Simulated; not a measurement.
Structures of equal composition on the (111) surface of fcc Cu: a layer of Ir in place of the second plane; a layer of Ir in place of the third plane. The slabs share one bottom face, and each structure is named by its start. These are constructed structures in small cells; real faces may alloy, dewet or reconstruct in larger ones, and not all known structures of the face are among them. Slabs of about 11 Å, Fermi-Dirac smearing of 0.1 eV. Bottom of the slabs: a bare face, its two planes held. Relaxed from the named starts with such symmetry as they have, on meshes of like density; energies extrapolated to zero smearing; spin only where a row says so; no spin-orbit coupling, no U. Brackets mark spin-polarised runs, whose order is one that fits the cell.

Level of theory: PBE (plane waves to 420 eV, PAW).

### Question
Order them by energy per 1x1 cell (lowest first) at the level PBE.

### Answer
a layer of Ir in place of the third plane (0.000 eV), a layer of Ir in place of the second plane (0.080 eV)
